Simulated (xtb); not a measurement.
xtb 6.7.1, GFN2-xTB: Nb(NtBu)(OMe)2(OiPr) (C[O][Nb](=[N]C(C)(C)C)([O]C)[O]C(C)C), 36 atoms. The geometry is a generated start, not checked to be a minimum at this level.

| Item | Result |
|---|---|
| method | GFN2-xTB |
| --acc | 1 (default) |
| --etemp (K) | 300 (default) |
| detailed input (--input) | none: ANC optimiser, Lindh (1995) Hessian, microcycle=20, maxdispl=1.0, hlow=0.01 (default) |
| basis functions | 84 |
| valence electrons | 86 |

Charge 0 and multiplicity 1 are set for this test and not shown to be the ground state.

The structure is relaxed from this start with --opt LEVEL for the levels crude, sloppy, loose, lax, normal, tight, vtight, extreme, once each. Up to the end of the extreme run atoms move by at most 3.5 Å along an axis.

Which level is enough to come within 1 meV of the tightest end point?

tight: 149 cycles against 185, ending 0.55 meV above.

| level | cycles | energy above the extreme run (meV) | gradient norm (eV/Å) |
|---|---|---|---|
| crude | 1 | 110 | 0.12 |
| sloppy | 1 | 110 | 0.12 |
| loose | 1 | 110 | 0.12 |
| lax | 1 | 110 | 0.12 |
| normal | 126 | 1.9 | 0.022 |
| tight | 149 | 0.55 | 0.0047 |
| vtight | 152 | 0.51 | 0.0028 |
| extreme | 185 | — | 0.0023 |
